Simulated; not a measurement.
Base system: TaS$_{2}$ in the CdI2 type structure (space group P-3m1, No. 164; layered, stacked along the Cartesian z axis).

```
CELL_PARAMETERS angstrom
      3.27467     0.00000     0.00000
     -1.63734     2.83595     0.00000
      0.00000     0.00000     5.58770
ATOMIC_POSITIONS crystal
  Ta 0.00000 0.00000 0.00000
  S  0.33333 0.66667 0.27745
  S  0.66667 0.33333 0.72255
```

The other end (x = 1) is TaSe2 in the CdI2 type structure (space group P-3m1, No. 164; a model cell, its experimental status unchecked; layered, stacked along the Cartesian z axis): 19.62 Å³/atom, gap zero; this end may not be an ambient phase.

The values are results of PBEsol-D3(BJ), PAW, 420 eV (no spin-orbit coupling), not measurements.

Before the change:

| Property | Result |
|---|---|
| Band gap | zero |

Modification: Se replaces 25.0 % of the S, ordered in a cell of 12 atoms (starting symmetry P-1) and fully relaxed.

Starting cell:

```yaml
crystal:
  lattice:
    - [0.00000, 5.73479, 0.00000]
    - [-1.65549, -2.86740, 5.64966]
    - [6.62197, 0.00000, 0.00000]
  atoms:
    - { symbol: Ta, position: [0.00000, 0.00000, 0.00000] }
    - { symbol: Ta, position: [0.00000, 0.00000, 0.50000] }
    - { symbol: Ta, position: [0.50000, 0.00000, 0.25000] }
    - { symbol: Ta, position: [0.50000, 0.00000, 0.75000] }
    - { symbol: S, position: [0.47206, 0.27745, 0.06936] }
    - { symbol: S, position: [0.47206, 0.27745, 0.56936] }
    - { symbol: S, position: [0.97206, 0.27745, 0.31936] }
    - { symbol: Se, position: [0.97206, 0.27745, 0.81936] }
    - { symbol: S, position: [0.52794, 0.72255, 0.43064] }
    - { symbol: S, position: [0.52794, 0.72255, 0.93064] }
    - { symbol: Se, position: [0.02794, 0.72255, 0.68064] }
    - { symbol: S, position: [0.02794, 0.72255, 0.18064] }
```

Q: What does the calculation give for the mean first-shell distances after the change?

A: The mean first-shell distances amounts to S–Ta 2.446 Å (end compound 2.445 Å), Se–Ta 2.566 Å (end compound 2.568 Å).

Q: Estimate the effect on the deviation of the volume from the linear.

A: The deviation of the volume from the linear (Vegard-type) interpolation comes out as +0.5 %.

Q: What does the calculation give for the band gap after the change?

A: The band gap is still zero.

Each cell is one ordered arrangement of few atoms, which overstates ordering effects compared with a random alloy. Whether these cells are dynamically stable was not tested. The TaS2 cell is the undistorted one with a single Ta atom, which can't hold the charge-density wave of real 1T-TaS2; that phase is insulating at low temperature, so the zero gap holds for the undistorted, non-magnetic model only. The final runs are not spin-polarised. An odd electron count without spin: TaS2 and TaSe2.
